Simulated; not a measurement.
Functionals compared on the (22-43) surface of hcp Zn in its 1x1 cell, outermost plane spacing 0.31 Å in the ideal cut, in the program (plane waves, PAW). The structure was relaxed with PBE, which moved the outer atoms far from their ideal sites, so the work functions are those of a strongly rebuilt face; the other rows are single points on it. Cutoff 420 eV (500 eV for r2SCAN).

Set-up: 35 atoms, 10.4 Å thick at the start (thin: gaps and levels are the slab's own); mesh 9x4x1; 0.1 eV smearing; dipole correction on; all atoms relaxed; no symmetry held; no spin, no spin-orbit, no U. These notes are the PBE run's.

```
functional  work function of the top face (eV)          rough cost of the single point
----------  ----------------------------------  --------------------------------------
PBE                                       4.09                                       –
LDA                                 (withheld)  about 12 core-minutes (a rough figure)
PBEsol                                    4.20  about 13 core-minutes (a rough figure)
RPBE                                      3.95  about 13 core-minutes (a rough figure)
r2SCAN                                    4.18          around 24 core-minutes (rough)
```

Problem. Some entries are withheld; supply them.

Solution. 
- LDA, work function of the top face (eV): 4.40

The program is a first-principles code.
